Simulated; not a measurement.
Input and output of a self-consistent single point for CuAu (P4/mmm, 2 atoms in the cell) (unnamed code).

Computed with PBE with spin-orbit coupling, PAW files (plane waves; the unnamed code).

```yaml
crystal:
  lattice:
    - [2.80000, 0.00000, 0.00000]
    - [0.00000, 2.80000, 0.00000]
    - [0.00000, 0.00000, 3.67000]
  atoms:
    - { symbol: Cu, position: [0.00000, 0.00000, 0.00000] }
    - { symbol: Au, position: [0.50000, 0.50000, 0.50000] }
```

Reference input (self-consistent single point, DFT, PBE, plane waves, PAW files): kpoints.mp_grid.grid = 12 12 10; hamiltonian.xc = pbe; hamiltonian.pseudopotentials = {kind: paw} (an earlier, softer set of the program's PAW files); scf.occupations.method = gaussian; scf.occupations.width = 0.272 eV. This run's input differs from it in these lines:

Unnamed-code input:
```diff
@@ -13,3 +13,6 @@
   xc: pbe
-  pseudopotentials: { paw: { folder: ./paw }, kind: paw }
+  pseudopotentials: { paw: { folder: ./paw }, kind: paw_fr }
+magnetization:
+  noncollinear: true
+  spin_orbit: true
 scf:
```

The program printed (abridged):

```
SCF iter   1: F=—  HF=-19817.653241 eV  |F-HF|=—  |Δ(HF+E_count)|=         —  Δρ=1.98e-1  dr2=1.57e1  dr2_m=0.00e0 (ungated)  ethr=3.10e-3  |M|=0.00e0 ∫|m|=0.00e0 μB  |m|>n=0.0e0 m-floor=0.0e0 τ_xc=0.0e0  β_m=0.30  ⟨swp⟩=6.8  Hψ=17358  notcnv=0  defer=18
all-band conjugate gradients solve this SCF's bands
preconditioner: auto → Kerker (q_TF=auto, 2.858 Å⁻¹)
spin=Noncollinear: Kerker preconditioning applied to the charge; magnetization (m_x, m_y, m_z) channels mix plain (no charge-response kernel on spin).
   [... lines left out ...]
SCF iter  10: F=—  HF=-19814.415035 eV  |F-HF|=—  |Δ(HF+E_count)|=   4.19e-6  Δρ=4.32e-5  dr2=4.77e-7  dr2_m=0.00e0 (ungated)  ethr=1.96e-8  |M|=0.00e0 ∫|m|=0.00e0 μB  |m|>n=0.0e0 m-floor=0.0e0 τ_xc=0.0e0  β_m=0.99  ⟨swp⟩=2.6  Hψ=5513  notcnv=0  defer=444
SCF iter  11: F=-19814.415035 eV  HF=-19814.415035 eV  |F-HF|=3.64e-9  |Δ(HF+E_count)|=   6.00e-8  Δρ=7.34e-6  dr2=1.17e-8  dr2_m=0.00e0 (ungated)  ethr=2.63e-10  |M|=0.00e0 ∫|m|=0.00e0 μB  |m|>n=0.0e0 m-floor=0.0e0 τ_xc=0.0e0  ⟨swp⟩=10.0  Hψ=15263  notcnv=0
SCF 1 converged in 11 iterations: F = -19814.415035 eV  dr2 = 1.17e-8
Magnetization: |M| = 0.0000 μB,  M = (+0.0000, +0.0000, +0.0000) μB
Absolute magnetization: 0.0000 μB (∫|m|)
  site 0: m = (+0.0000, +0.0000, +0.0000) μB, |m| = 0.0000 μB  (R = 1.11 Å)
  site 1: m = (+0.0000, +0.0000, +0.0000) μB, |m| = 0.0000 μB  (R = 1.11 Å)
Free energy (F): -19814.415035 eV
Internal energy: -19814.392093 eV  (E = F + TS)
E sigma→0 (E₀):  -19814.403564 eV
Entropy (-TS):   -0.022942 eV (-11.471 meV/atom)
Fermi energy:    19.105785 eV
--- Forces (eV/Å), atoms counted from 1 ---
  atom   1  Cu    -0.00000000     0.00000000     0.00000000
  atom   2  Au     0.00000000     0.00000000     0.00000000
--- Stress (GPa, compression-positive) ---
        6.134525       0.000000       0.000000
        0.000000       6.134525       0.000000
        0.000000       0.000000       5.055206
  P = ⅓ Tr σ = 5.7748 GPa (57.748 kbar)
  The stress holds the Pulay correction. Without it, at fixed plane waves, as pw.x and ABINIT print it: P = 5.4974 GPa
```

The run converged in 11 iterations. Against the reference run the pressure goes from 6.75 to 5.77 GPa.

The starting cell has typed, rounded lattice constants, without a prior relaxation at this level. With a pressure of about 6 GPa the cell is away from its equilibrium volume at this level. The unnamed code's pressure includes its estimate of the finite-basis (Pulay) stress.
